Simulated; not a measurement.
**Stacking variants in GaSe**

Start from GaSe in the beta-GaS type structure (space group P6_3/mmc, No. 194; a = 3.7690 Å, c = 15.9597 Å).

Each stacking is fully relaxed; shifts [u, v] are in units of the layer's in-plane vectors (at 120° in hexagonal layers), while a₁, a₂ are such vectors taken at 60°.

All numbers come from DFT with PBE-D3(BJ), PAW potentials and a 420 eV plane-wave cutoff, scalar-relativistic without spin-orbit coupling.

Notes on the quantities. gap character: in this cell's own zone, which can be folded; energy relative to the base: σ→0.

```csv
case,gap character,gap between layers,energy relative to the base,shortest interatomic distance
base,direct at Γ,–,0 meV/atom,2.444 Å
"two layers a cell, second turned by 180° and shifted by 2(a₁+a₂)/3, start P6_3/mmc",direct at Γ,3.10 Å,-1 meV/atom,2.444 Å
"two layers a cell, second turned by 180° and shifted by [0, 0], start P6_3/mmc",direct at Γ,3.18 Å,0 meV/atom,2.444 Å
"two layers a cell, second turned by 180° and shifted by (a₁+a₂)/3, start P6_3/mmc","indirect, Γ–M (12 % along) → Γ",3.78 Å,+19 meV/atom,2.444 Å
"one layer a cell, next layer shifted by (a₁+a₂)/3, start R3m",direct at T,3.13 Å,-1 meV/atom,2.443 Å
"two layers a cell, second shifted by (a₁+a₂)/3, start P-6m2",direct at Γ,3.14 Å,-1 meV/atom,2.443 Å
"one layer a cell, next layer shifted by [0, 0], start P-6m2","indirect, H–A (86 % along) → A",3.79 Å,+19 meV/atom,2.443 Å
```

Each relaxation kept the symmetry of its starting cell; stability was not tested. Labels are those of the standard path for the cell's own space group.
